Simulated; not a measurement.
**(InAs)7/(CuI)7 zinc blende (110) superlattice on InP**

A (110) superlattice of 7 layers of InAs and 7 of CuI (both in the zinc blende type), in-plane lattice that of InP; the cell holds In7As7Cu7I7.

The numbers are results of PBE (plane waves to 420 eV, PAW), not measurements. Spin–orbit coupling is left out; PBE gaps are too small against experiment; with elements this heavy it can move edges by tenths of an eV. Its k-point mesh 7×5×1, Fermi–Dirac width 0.01 eV.

| Item | Value |
|---|---|
| period | 31.19 Å |
| in-plane lattice vector | 4.215 Å |
| strain of bulk InAs held on this lattice, in plane and along the normal | -3.66 and -3.74 %, then +2.90 % |
| strain of bulk CuI held on this lattice, in plane and along the normal | -1.96 and -2.04 %, then +1.73 % |
| PBE gap of the superlattice over the mesh and listed points off it | 0.18 eV |

```
CELL_PARAMETERS angstrom
      4.21475     0.00000     0.00000
      0.00000     5.95575     0.00000
      0.00000     0.00000    31.18898
ATOMIC_POSITIONS crystal
  In 0.00000 0.02182 0.00906
  As 0.50000 0.26929 0.99564
  In 0.50000 0.48109 0.07088
  As 0.00000 0.74410 0.07463
  In 0.00000 0.98869 0.14610
  As 0.50000 0.25093 0.14464
  In 0.50000 0.48539 0.21749
  As 0.00000 0.74738 0.21749
  In 0.00000 0.98869 0.28888
  As 0.50000 0.25093 0.29034
  In 0.50000 0.48109 0.36410
  As 0.00000 0.74410 0.36034
  In 0.00000 0.02182 0.42592
  As 0.50000 0.26929 0.43933
  Cu 0.50000 0.48341 0.50236
  I  0.00000 0.74903 0.50906
  Cu 0.00000 0.00183 0.57779
  I  0.50000 0.25908 0.57672
  Cu 0.50000 0.49824 0.64707
  I  0.00000 0.75735 0.64751
  Cu 0.00000 0.99961 0.71749
  I  0.50000 0.25789 0.71749
  Cu 0.50000 0.49824 0.78791
  I  0.00000 0.75735 0.78746
  Cu 0.00000 0.00183 0.85719
  I  0.50000 0.25908 0.85825
  Cu 0.50000 0.48341 0.93261
  I  0.00000 0.74903 0.92591
```
